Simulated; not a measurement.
# VIr3, pressure series

Consider VIr$_{3}$ (space group P6_3/mmc, No. 194; a cell from a computed database, its experimental status unchecked).

```
VIr3
1.0
    5.40154     0.00000     0.00000
   -2.70077     4.67787     0.00000
    0.00000     0.00000     4.31003
V Ir
2 6
Direct
  0.33333   0.66667   0.75000
  0.66667   0.33333   0.25000
  0.16748   0.33495   0.25000
  0.83252   0.66505   0.75000
  0.83252   0.16748   0.75000
  0.16748   0.83252   0.25000
  0.66505   0.83252   0.25000
  0.33495   0.16748   0.75000
```

Cell and atoms are relaxed at each pressure.

Method: PBEsol, PAW, 420 eV (no spin-orbit coupling).

Notes on the quantities. enthalpy: H = E + PV relative to the base's energy.

```json
[
 {"case": "base", "shortest interatomic distance": "2.656 Å", "enthalpy": "–"},
 {"case": "pressure −2 GPa", "shortest interatomic distance": "2.660 Å", "enthalpy": "-0.17 eV/atom"},
 {"case": "pressure −1 GPa", "shortest interatomic distance": "2.658 Å", "enthalpy": "-0.09 eV/atom"},
 {"case": "pressure 0.3 GPa", "shortest interatomic distance": "2.655 Å", "enthalpy": "+0.03 eV/atom"},
 {"case": "pressure 0.7 GPa", "shortest interatomic distance": "2.654 Å", "enthalpy": "+0.06 eV/atom"},
 {"case": "pressure 1.5 GPa", "shortest interatomic distance": "2.652 Å", "enthalpy": "+0.13 eV/atom"},
 {"case": "pressure 3 GPa", "shortest interatomic distance": "2.648 Å", "enthalpy": "+0.25 eV/atom"},
 {"case": "pressure 5 GPa", "shortest interatomic distance": "2.643 Å", "enthalpy": "+0.42 eV/atom"},
 {"case": "pressure 7.5 GPa", "shortest interatomic distance": "2.638 Å", "enthalpy": "+0.63 eV/atom"},
 {"case": "pressure 10 GPa", "shortest interatomic distance": "2.632 Å", "enthalpy": "+0.84 eV/atom"}
]
```

Load acts through the strain it causes; cell and atoms are relaxed under it. Stability against distortions was not tested. Competing high-pressure phases were not computed. Seeded moments were not kept for the base. All final runs are without spin polarisation.
